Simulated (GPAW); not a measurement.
Band structure of CsGeBr3 (P1, 5 atoms in the cell).

```yaml
crystal:
  lattice:
    - [5.53333, 0.00000, 0.00000]
    - [0.00000, 5.53333, 0.00000]
    - [0.00000, 0.00000, 5.53333]
  atoms:
    - { symbol: Cs, position: [0.00177, 0.00335, 0.99887] }
    - { symbol: Ge, position: [0.50376, 0.48010, 0.51087] }
    - { symbol: Br, position: [0.51306, 0.52148, 0.99795] }
    - { symbol: Br, position: [0.00450, 0.51031, 0.49196] }
    - { symbol: Br, position: [0.47691, 0.98476, 0.50035] }
```

Computed with PBEsol, GPAW PAW datasets PBEsol (made by gpaw-setup) (plane waves; GPAW).

Settings: mode = pw; ecut = 550 eV; xc = PBEsol; kpts = 3 3 3; mesh shift (steps) = 0 0 0; occupations.name = fermi-dirac; occupations.width = 0.01 eV; nbands = -4; convergence.density = 1e-05 e/electron; convergence.bands = -2; symmetry.symmorphic = false; symmetry.tolerance = 0.0005; maxiter = 150; bandpath_npoints = 40.

The starting cell comes from a database of computed structures (which also holds hypothetical and non-ambient phases and stackings), without a prior relaxation at this level. Its atoms were displaced at random from the sites of space group no. 221.

Predict the gap along the standard path and the places of the band edges.

The gap along the path is 0.83 eV, direct at R to within 0.01 eV.

Levels in eV from the top of the valence band on the SCF mesh, bands 14 to 21:
| point | 14 | 15 | 16 | 17 | 18 | 19 | 20 | 21 |
|---|---|---|---|---|---|---|---|---|
| Γ | -0.98 | -0.75 | -0.74 | -0.73 | 4.51 | 5.24 | 5.26 | 5.60 |
| X | -1.08 | -0.96 | -0.95 | -0.18 | 3.07 | 6.12 | 6.20 | 6.35 |
| M | -1.33 | -1.24 | -0.35 | 0.67 | 2.67 | 2.72 | 5.97 | 6.78 |
| R | -0.37 | -0.34 | -0.33 | 1.33 | 2.17 | 2.21 | 2.35 | 6.05 |
